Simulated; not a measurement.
For zinc-blende BaS (model structure), PBE (PAW) gives:

- lattice parameter a = 7.037 Å
- formation enthalpy = -1.904 eV/atom

Problem. What does PBE-D3(BJ) (plane waves, PAW) give for the same quantities?

Solution. 
- lattice constant a: 6.969 Å (falls by 1.0 %)
- formation enthalpy: -1.907 eV/atom (moves by -0.003 eV/atom)

Changes are worked out from the printed values.

Unless a cell is named, each level is at its own relaxed cell (PBE 43.56, PBE-D3(BJ) 42.31 Å³/atom).

The program's density-functional and Hartree–Fock values are scalar-relativistic unless marked +SOC, with PAW data made under PBE.

A model structure was made by putting elements into a prototype or built by hand; it is no filed structure, need not be a known phase, and can be a saddle point held by its symmetry.
